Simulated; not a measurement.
SrSnO$_{3}$ (I4/mcm), PBE, rigid bands. Condition of this run: functional PBE, cell relaxed with it. Band gap 1.58 eV, N_c = 3.90e18 cm⁻³ and N_v = 6.53e20 cm⁻³ at 300 K, conductivity masses along x (a = (-2.87, 2.87, 4.17) Å; b = (2.87, -2.87, 4.17) Å; c = (2.87, 2.87, -4.17) Å) of 0.311 mₑ (electrons) and 3.79 mₑ (holes). Take k_BT = 0.02585 eV.

Question: What thermal injection velocity √(2k_BT/πm) limits a ballistic channel along the direction named?

Answer: 9.65e6 cm/s for electrons and 2.76e6 cm/s for holes, a ratio of √(m_h/m_e) = 3.49, for dilute carriers.

Question: What built-in voltage has an abrupt junction with N_A = 1e16 and N_D = 1e17 cm⁻³, all dopants ionised?

Answer: V_bi = E_g/e − (k_BT/e) ln(N_c N_v/(N_A N_D)) = 1.58 − 0.02585 × 14.75 = 1.20 V, for the computed gap.

Question: Find the intrinsic carrier density and the intrinsic Fermi level.

Answer: n_i = √(N_c N_v) exp(−E_g/2k_BT) = 5.05e19 × exp(−30.56) = 2.7e6 cm⁻³. The level lies (k_BT/2) ln(N_v/N_c) = 66 meV from mid-gap (positive towards the conduction band). Each 0.1 eV added to the gap lowers n_i by a factor of 6.9.

Rigid bands with the computed gap; masses take one relaxation time for all states. Spin-orbit coupling is left out; where it splits the top of the valence band, N_v and the p-type Seebeck coefficient come out somewhat high without it.

Computed structure with no diffraction record at hand here (it may be known, metastable or hypothetical): SrSnO3 (I4/mcm).
